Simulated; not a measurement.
A 97-atom cell of Li on the Zn site + Li interstitial in wurtzite ZnO, charge 0, off equilibrium (a step of a relaxation). The numbers are results of PBE, PAW (plane waves to 420 eV), not measurements. 2×2×2 shifted k-points, no spin polarisation. The relaxation began from host sites, with small random moves. Other starts of this defect can end lower.

```
97
Lattice="9.838 0.000 0.000 0.000 11.360 0.000 0.000 0.000 10.588" Properties=species:S:1:pos:R:3 pbc="T T T"
Li     0.045     1.828     5.227
Zn     0.015     3.779     2.641
Zn     1.636     0.940     2.650
Zn     1.641     4.741     5.268
O      0.007     1.895     1.990
O     -0.025     3.755     4.702
O      1.645     0.942     4.617
O      1.629     4.728     2.012
Zn     0.000     1.890    10.584
Zn     0.073     3.821     7.971
Zn     1.648     0.979     7.906
Zn     1.649     4.739    10.594
O     -0.032     1.931     7.245
O      0.008     3.793     9.950
O      1.636     0.947     9.913
O      1.660     4.761     7.267
Zn     0.005     7.588     5.284
Zn     0.011     9.478     2.639
Zn     1.635     6.621     2.642
Zn     1.640    10.418     5.276
O      0.007     7.580     1.994
O      0.001     9.463     4.641
O      1.645     6.614     4.650
O      1.638    10.411     1.983
Zn    -0.004     7.572    10.572
Zn     0.010     9.458     7.930
Zn     1.652     6.639     7.945
Zn     1.639    10.421    10.557
O      0.004     7.562     7.288
O     -0.001     9.466     9.940
O      1.642     6.629     9.941
O      1.641    10.422     7.292
Zn     3.260     1.886     5.280
Zn     3.274     3.783     2.648
Zn     4.900     0.940     2.628
Zn     4.903     4.742     5.285
O      3.281     1.893     1.982
O      3.271     3.792     4.649
O      4.889     0.941     4.633
O      4.921     4.726     2.015
Zn     3.282     1.883    10.564
Zn     3.282     3.778     7.942
Zn     4.945     0.965     7.912
Zn     4.916     4.727    10.597
O      3.278     1.893     7.293
O      3.277     3.792     9.946
O      4.926     0.955     9.927
O      4.919     4.743     7.295
Zn     3.269     7.567     5.284
Zn     3.271     9.471     2.632
Zn     4.925     6.636     2.639
Zn     4.916    10.401     5.280
O      3.274     7.573     2.001
O      3.280     9.461     4.644
O      4.926     6.630     4.647
O      4.920    10.407     1.992
Zn     3.281     7.574    10.582
Zn     3.286     9.476     7.923
Zn     4.912     6.624     7.940
Zn     4.918    10.416    10.572
O      3.287     7.589     7.291
O      3.285     9.472     9.927
O      4.921     6.625     9.940
O      4.935    10.424     7.290
Zn     6.541     1.847     5.203
Zn     6.559     3.782     2.656
Zn     8.206     0.916     2.684
Zn     8.197     4.751     5.191
O      6.564     1.894     2.016
O      6.594     3.775     4.673
O      8.239     0.971     4.688
O      8.205     4.731     2.015
Zn     6.564     1.889    10.608
Zn     6.566     3.834     7.982
Zn     8.187     0.889     7.928
Zn     8.199     4.738    10.599
O      6.613     1.891     7.238
O      6.556     3.787     9.966
O      8.196     0.942     9.947
O      8.225     4.666     7.293
Zn     6.555     7.589     5.287
Zn     6.558     9.479     2.644
Zn     8.197     6.633     2.629
Zn     8.230    10.463     5.303
O      6.555     7.580     1.992
O      6.565     9.486     4.644
O      8.194     6.667     4.632
O      8.200    10.422     2.004
Zn     6.556     7.571    10.580
Zn     6.552     9.448     7.933
Zn     8.201     6.612     7.919
Zn     8.209    10.408    10.588
O      6.565     7.557     7.288
O      6.561     9.469     9.934
O      8.205     6.614     9.931
O      8.218    10.356     7.282
Li    -1.601     2.870     6.573
```

Q: Which atoms (counted from 1) feel the largest forces, and how much energy is released by the end of this relaxation?

A: 
| atom | Fx | Fy | Fz | size (eV/Å) |
|---|---|---|---|---|
| Zn68 | 0.61 | 0.91 | -0.46 | 1.18 |
| Zn75 | 0.63 | -0.58 | 0.50 | 0.99 |
| Zn74 | -0.88 | 0.11 | 0.40 | 0.98 |
| Zn65 | -0.31 | -0.49 | -0.54 | 0.79 |
| Li97 | 0.50 | -0.46 | -0.31 | 0.75 |
| Zn10 | 0.68 | -0.19 | 0.23 | 0.74 |
Relaxation lowers the energy by 0.49 eV.
